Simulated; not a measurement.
We look at the energy of one form of SiC over another. The value is E(A) − E(B), in meV per atom.

A: SiC (4H, P6₃mc), 8 atoms in the cell, strained: lattice held at the given values, k-point mesh 11×11×3 on the run's own vectors.
```yaml
crystal:
  lattice:
    - [3.07874, 0.00000, 0.00000]
    - [-1.53937, 2.66626, 0.00000]
    - [0.00000, 0.00000, 10.05511]
  atoms:
    - { symbol: C, position: [0.00000, 0.00000, 0.00050] }
    - { symbol: Si, position: [0.33333, 0.66667, 0.06227] }
    - { symbol: C, position: [0.33333, 0.66667, 0.24986] }
    - { symbol: Si, position: [0.66667, 0.33333, 0.31236] }
    - { symbol: C, position: [0.66667, 0.33333, 0.50050] }
    - { symbol: Si, position: [0.33333, 0.66667, 0.56227] }
    - { symbol: C, position: [0.33333, 0.66667, 0.74986] }
    - { symbol: Si, position: [0.00000, 0.00000, 0.81236] }
```

B: SiC (3C, zinc blende, F-43m), 6 atoms in the cell, strained: lattice held at the given values, k-point mesh 11×11×4 on the run's own vectors.
```xyz
6
Lattice="3.0787 0.0000 0.0000 -1.5394 2.6663 0.0000 0.0000 0.0000 7.5413" Properties=species:S:1:pos:R:3 pbc="T T T"
C      0.0000     0.0000     0.0000
Si     0.0000     1.7775     0.6284
C      0.0000     1.7775     2.5138
Si     1.5394     0.8888     3.1422
C      1.5394     0.8888     5.0276
Si     0.0000     0.0000     5.6560
```

All numbers come from an electronic-structure code, plane waves with PAW, the program's default PAW set, cutoff 420 eV, 500 eV for r2SCAN. The structures are at rest with PBE, within the held lattices; other levels are single points on them. HSE06 runs on coarser k-point meshes, mended by the PBE difference between the two meshes. Neutral cells; Fermi-Dirac smearing of at most 0.05 eV in the solids, energies taken to zero width. The lattices are those relaxed with PBE or held as stated, so at other levels the solids can be strained, which adds to the spread. A dispersion term (D3(BJ), or D4 for r2SCAN) was computed beside these levels and is taken off wherever the name lacks it. Nuclei at rest; no vibrational terms. No structure search was made; lower ones may exist.

Question: What value does PBE give?

Answer: -1 meV/atom for A less B, too close to call.

Question: What do the other levels give, and how wide is the spread?

Answer: 
```json
[
 {"Method": "r2SCAN", "value (meV/atom)": "0", "less PBE": "1"},
 {"Method": "HSE06", "value (meV/atom)": "-1", "less PBE": "0"}
]
```

The levels span only 1 meV/atom, too little to tell them apart.
